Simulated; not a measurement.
A 64-atom cell of Si on the Ge site in ordered Si7Ge alloy, charge 0, off equilibrium (a step of a relaxation). All values below come from PBE, PAW (plane waves to 420 eV). 2×2×2 shifted k-points, no spin polarisation. The relaxation began from host sites, with small random moves.

```
64
Lattice="11.002 0.000 0.000 0.000 11.002 0.000 0.000 0.000 11.002" Properties=species:S:1:pos:R:3 pbc="T T T"
Si    -0.001     0.003    -0.013
Si     0.001     2.738     2.729
Si     1.375     1.377     1.360
Si     1.390     4.110     4.098
Si     2.748     0.003     2.740
Si     2.750     2.744     0.002
Si     4.105     1.391     4.101
Si     4.102     4.101     1.382
Ge    -0.001     0.006     5.502
Si     0.007     2.732     8.269
Si     1.395     1.399     6.889
Si     1.389     4.111     9.604
Si     2.753     0.000     8.249
Si     2.748     2.755     5.491
Si     4.118     1.391     9.609
Si     4.110     4.110     6.889
Ge     0.001     5.503    -0.004
Si    -0.009     8.263     2.733
Si     1.392     6.891     1.390
Si     1.384     9.617     4.108
Si     2.752     5.502     2.745
Si     2.744     8.268     0.007
Si     4.118     6.896     4.105
Si     4.105     9.612     1.388
Ge     0.000     5.506     5.494
Si     0.009     8.254     8.252
Si     1.386     6.904     6.895
Si     1.368     9.640     9.631
Si     2.749     5.502     8.248
Si     2.747     8.259     5.497
Si     4.106     6.899     9.610
Si     4.102     9.617     6.899
Ge     5.511    -0.006    -0.002
Si     5.500     2.753     2.746
Si     6.897     1.394     1.384
Si     6.897     4.108     4.107
Si     8.259    -0.001     2.740
Si     8.258     2.747     0.000
Si     9.611     1.384     4.103
Si     9.615     4.114     1.392
Ge     5.499     0.001     5.495
Si     5.509     2.748     8.249
Si     6.902     1.387     6.890
Si     6.905     4.102     9.615
Si     8.267    -0.010     8.249
Si     8.263     2.751     5.494
Si     9.640     1.367     9.633
Si     9.618     4.106     6.893
Ge     5.502     5.500    -0.003
Si     5.508     8.252     2.740
Si     6.905     6.896     1.382
Si     6.902     9.620     4.093
Si     8.259     5.504     2.751
Si     8.262     8.259    -0.009
Si     9.613     6.904     4.099
Si     9.646     9.627     1.373
Ge     5.506     5.504     5.500
Si     5.500     8.255     8.253
Si     6.897     6.894     6.892
Si     6.908     9.614     9.606
Si     8.258     5.494     8.247
Si     8.251     8.253     5.489
Si     9.611     6.889     9.605
Si     9.612     9.605     6.880
```

Problem. Which atoms (counted from 1) feel the largest forces, and how much energy is released by the end of this relaxation?

Solution. 
| atom | Fx | Fy | Fz | size (eV/Å) |
|---|---|---|---|---|
| Si56 | -0.17 | 0.15 | -0.20 | 0.31 |
| Si18 | 0.22 | -0.10 | 0.14 | 0.28 |
Relaxation lowers the energy by 0.024 eV.
